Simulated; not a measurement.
Step 2 of the relaxation of Cd on the Ga site in wurtzite GaN, charge −1: positions (Å) and forces (eV/Å). Method: PBE, PAW (plane waves to 420 eV). 2×2×2 shifted k-points, no spin polarisation. The relaxation began from host sites, with small random moves. Other starts of this defect can end lower.

```
96
Lattice="9.6554 0.0000 0.0000 0.0000 11.1491 0.0000 0.0000 0.0000 10.4862" Properties=species:S:1:pos:R:3:forces:R:3 pbc="T T T"
Cd     0.0392     1.8517     5.2342   -0.7163    0.0104    0.2218
Ga    -0.0213     3.7376     2.6123    0.3360   -0.1298    0.2410
Ga     1.6331     0.9165     2.5655   -0.2240    0.1453    0.7007
Ga     1.5903     4.6930     5.2687   -0.2433   -0.5620   -0.8836
N      0.0109     1.8666     1.9436   -0.3660   -0.1216    0.4344
N     -0.0239     3.8456     4.5464    0.2040    1.5954   -0.3030
N      1.7131     0.8704     4.5236    1.6844   -1.0877   -0.5685
N      1.6243     4.6630     1.9678   -0.0678   -0.0884   -0.0400
Ga     0.0054     1.8622    10.4873   -0.0780   -0.0340   -0.3254
Ga    -0.0188     3.7402     7.8950    0.2156   -0.7328   -0.4108
Ga     1.6312     0.9370     7.8609   -0.6997   -0.0218    0.4405
Ga     1.6075     4.6459    10.4880    0.0620    0.0666    0.0844
N      0.0246     1.8507     7.3597   -0.6010    0.2732    1.3736
N      0.0009     3.7321     9.8519   -0.0908    0.1835    0.2226
N      1.6171     0.9298     9.8680    0.1915   -0.1656   -0.1777
N      1.5968     4.6753     7.1977    0.1710   -0.2363    0.6535
Ga    -0.0026     7.4556     5.2405    0.0033   -0.2600   -0.0906
Ga     0.0051     9.2984     2.6283   -0.0930    0.0083   -0.0335
Ga     1.6070     6.5110     2.6216    0.0060   -0.0881    0.0637
Ga     1.6605    10.2023     5.2496   -0.5993    0.5926   -0.4456
N     -0.0019     7.4384     1.9717    0.0233   -0.0323   -0.0497
N     -0.0143     9.2719     4.5850    0.1857    0.4880    0.2790
N      1.6185     6.5353     4.5933    0.0502    0.0699    0.0356
N      1.6066    10.2078     1.9598    0.0473   -0.2105   -0.2417
Ga     0.0042     7.4393    10.4850   -0.0690   -0.0307   -0.0193
Ga    -0.0058     9.3068     7.8436    0.1141    0.0259    0.0828
Ga     1.6086     6.5122     7.8661   -0.0630    0.0896   -0.0771
Ga     1.6092    10.2134    10.4677   -0.0588    0.1279    0.1407
N     -0.0022     7.4493     7.2106   -0.0121   -0.1528    0.1094
N     -0.0037     9.2874     9.8225    0.0262    0.0208    0.0016
N      1.6103     6.5100     9.8309   -0.0069   -0.0264    0.1009
N      1.6104    10.2341     7.2217    0.2173   -0.3980    0.0230
Ga     3.2427     1.8761     5.2004   -0.5475   -0.9121    0.3017
Ga     3.2162     3.7107     2.6327   -0.1336    0.0202   -0.1338
Ga     4.8280     0.9298     2.6241   -0.0020    0.1165    0.0060
Ga     4.8182     4.6416     5.2473    0.1105   -0.0935   -0.1593
N      3.2284     1.8662     1.9576    0.2075    0.0694   -0.1500
N      3.2272     3.6925     4.5974   -0.2502    0.8714    0.0684
N      4.8300     0.9248     4.5866    0.1311    0.1244    0.1713
N      4.8231     4.6373     1.9775    0.0261    0.1721    0.0033
Ga     3.2259     1.8644    10.4738   -0.0773   -0.0742    0.1557
Ga     3.2126     3.7084     7.8641   -0.1336    0.0386   -0.1777
Ga     4.8107     0.9327     7.8559    0.3429    0.1033   -0.0710
Ga     4.8257     4.6388    10.4921    0.0354    0.0068   -0.0044
N      3.2001     1.8379     7.2307    0.5721    0.5461   -0.4688
N      3.2221     3.7217     9.8339   -0.0885    0.0376   -0.0560
N      4.8291     0.9305     9.8298    0.0231   -0.0175   -0.0418
N      4.8293     4.6397     7.2155   -0.0709   -0.0493    0.0578
Ga     3.2256     7.4289     5.2473   -0.0039    0.1060   -0.0694
Ga     3.2145     9.2950     2.6141    0.0295    0.0445    0.1415
Ga     4.8240     6.5020     2.6198   -0.0160   -0.0709    0.0215
Ga     4.8281    10.2245     5.2423   -0.0027    0.1092   -0.2122
N      3.2184     7.4385     1.9709    0.0465   -0.0401    0.0173
N      3.2376     9.2736     4.5942    0.1814   -0.2382   -0.0619
N      4.8230     6.4958     4.5963    0.0119   -0.0786   -0.0052
N      4.8295    10.2233     1.9741   -0.0111   -0.0684   -0.0745
Ga     3.2169     7.4310    10.4913    0.0434    0.0005   -0.0861
Ga     3.2277     9.2889     7.8665   -0.2078    0.0741   -0.0501
Ga     4.8256     6.4888     7.8687   -0.0211    0.0335    0.0195
Ga     4.8273    10.2303    10.4850   -0.0045   -0.0356    0.0494
N      3.2224     7.4310     7.2242    0.0483    0.0143   -0.0138
N      3.2217     9.2872     9.8397    0.0900   -0.0238   -0.0471
N      4.8282     6.4964     9.8436   -0.0365    0.0558    0.0119
N      4.8264    10.2200     7.2090    0.0682   -0.0116    0.1662
Ga     6.4374     1.8716     5.2410    0.2335   -0.4317   -0.2654
Ga     6.4345     3.7202     2.6355    0.0533   -0.1118   -0.2356
Ga     8.0010     0.8958     2.6108    0.4762    0.4354    0.0787
Ga     8.0283     4.6974     5.2256    0.4786   -0.6207    0.1056
N      6.4249     1.8681     1.9566   -0.0854    0.0753   -0.0324
N      6.4424     3.7263     4.5877   -0.2599    0.1385    0.2309
N      7.9200     0.8579     4.5273   -0.8173   -0.5953   -0.0385
N      8.0320     4.6593     1.9661   -0.1660    0.0341   -0.1510
Ga     6.4330     1.8704    10.4816    0.0458   -0.1284    0.0462
Ga     6.4562     3.7126     7.8510   -0.3026    0.0074    0.1962
Ga     8.0259     0.9091     7.9005    0.7515    0.5592   -0.4453
Ga     8.0387     4.6549    10.4844    0.0200   -0.1160    0.0608
N      6.4526     1.8744     7.2134   -0.3955   -0.3146    0.1126
N      6.4307     3.7191     9.8340    0.0619    0.0811   -0.0696
N      8.0373     0.9275     9.8490   -0.1326   -0.1168    0.3484
N      8.0284     4.6492     7.2276    0.2169    0.3648   -0.2122
Ga     6.4248     7.4273     5.2455    0.0061    0.1134   -0.0770
Ga     6.4389     9.2880     2.6209   -0.0380    0.0451    0.0645
Ga     8.0472     6.5069     2.6154    0.0196    0.0034    0.1682
Ga     7.9942    10.2015     5.2416    0.5623    0.5556   -0.2483
N      6.4349     7.4313     1.9778   -0.0669   -0.0052   -0.0663
N      6.4205     9.2760     4.5950   -0.2979   -0.3575   -0.0382
N      8.0355     6.5254     4.6004   -0.1208    0.3932   -0.1512
N      8.0428    10.2039     1.9574    0.0306   -0.2022   -0.0944
Ga     6.4336     7.4307    10.4912    0.0054    0.0316   -0.0228
Ga     6.4258     9.2777     7.8732    0.1663    0.2153   -0.1501
Ga     8.0439     6.5132     7.8639    0.0546   -0.0868   -0.0017
Ga     8.0466    10.2137    10.4803    0.0215    0.1195    0.0314
N      6.4285     7.4269     7.2246   -0.0282    0.0110   -0.0431
N      6.4331     9.2907     9.8398   -0.0707   -0.0863    0.0141
N      8.0431     6.5076     9.8407    0.0383    0.1218   -0.0387
N      8.0457    10.2242     7.2158   -0.3702   -0.2811    0.0732
```

The cell's energy here lies 0.54 eV above the relaxed end, reached after 5 steps.
